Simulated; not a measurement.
# Short convergence ladders for KLaS2 (R-3m, 4 atoms in the cell)

```
CELL_PARAMETERS angstrom
      2.13922     1.23508     7.27939
     -2.13922     1.23508     7.27939
      0.00000    -2.47016     7.27939
ATOMIC_POSITIONS crystal
  K  0.50000 0.50000 0.50000
  La 0.00000 0.00000 0.00000
  S  0.73673 0.73673 0.73673
  S  0.26327 0.26327 0.26327
```

Base method: LDA (PW92), default PAW files made with PBE (plane waves).

Base settings: basis.ecutwfc = 420 eV; kpoints.mp_grid.grid = 7 7 7; hamiltonian.xc = lda; hamiltonian.pseudopotentials = {kind: paw} (the program's default PAW files); scf.occupations.method = fermi_dirac; scf.occupations.width = 0.02 eV.

Core times come from one kind of shared machine, to one figure; runs under 30 s give none.

**Zone-centre phonons against the cutoff**

In this ladder: scf.occupations.method = fixed; scf.occupations.width = default; phonons.method = dfpt; phonons.dielectric = true; phonons.rigid_motions = translations.

The mesh stays at the base's, so the ladder's end is converged at best in this setting alone.

Frequencies are those of the unrelaxed cell, without the LO-TO term of polar crystals.

Only quantities that move along the ladder and can be compared are tabulated.

ε∞ and Born charges come from denser meshes that the program picks itself.

```tsv
basis.ecutwfc	highest zone-centre frequency (cm⁻¹)	lowest optical frequency (cm⁻¹)	largest Born charge (mean of the diagonal) (e)	core time / last (rough)
210 eV	234.3	89.6	3.598	0.5
295 eV	229.6	87.7	3.629	0.6
355 eV	229.5	87.2	3.628	0.6
420 eV	229.5	87.2	3.628	1
```

Coarsest basis.ecutwfc that holds the highest zone-centre frequency within 1 cm⁻¹ of the last step, with all finer ones: 295 eV; the step before is off by 4.8 cm⁻¹.

Coarsest basis.ecutwfc that holds the lowest optical frequency within 1 cm⁻¹ of the last step, with all finer ones: 295 eV; the step before is off by 2.4 cm⁻¹.

Coarsest basis.ecutwfc that holds the largest Born charge (mean of the diagonal) within 0.02 e of the last step, with all finer ones: 295 eV; the step before is off by 0.029 e.

**The force threshold of a relaxation**

On KLaS2 (R3m, 4 atoms in the cell): one atom moved by 0.15 angstrom.

In this ladder: relax = atoms.

The mesh stays at the base's, so the ladder's end is converged at best in this setting alone.

Only quantities that move along the ladder and can be compared are tabulated.

```csv
relax.f_tol,free energy less the last step's (meV/atom),largest force left (eV/Å),relaxation steps,core time / last (rough)
0.2 eV/Å,1.16,0.0968,3,–
0.05 eV/Å,0.00,0.0042,4,0.5
0.02 eV/Å,0.00,0.0043,5,0.6
0.001 eV/Å,0.00,0.0001,8,1
```

Coarsest relax.f_tol that holds the largest force left within 0.01 eV/Å of the last step, with all finer ones: 0.05 eV/Å; the step before is off by 0.097 eV/Å.

Coarsest relax.f_tol that holds the free energy within 0.5 meV/atom of the last step, with all finer ones: 0.05 eV/Å; the step before is off by 1.2 meV/atom.

**The dielectric constant against the mesh**

In this ladder: scf.occupations.method = fixed; scf.occupations.width = default; dielectric = true; dielectric.field_mesh = kpoints.

Only quantities that move along the ladder and can be compared are tabulated.

```tsv
kpoints.mp_grid.grid	mean ε∞	core time / last (rough)
3 3 3	4.554	–
5 5 5	4.812	0.2
7 7 7	4.865	0.5
9 9 9	4.873	1
```

Coarsest kpoints.mp_grid.grid that holds the mean ε∞ within 0.02 of the last step, with all finer ones: 7 7 7; the step before is off by 0.061.

On the base run: the starting cell comes from a database of computed structures (which also holds hypothetical and non-ambient phases and stackings), without a prior relaxation at this level. Its lattice was rescaled by up to half a per cent.

Keys are those of the program.
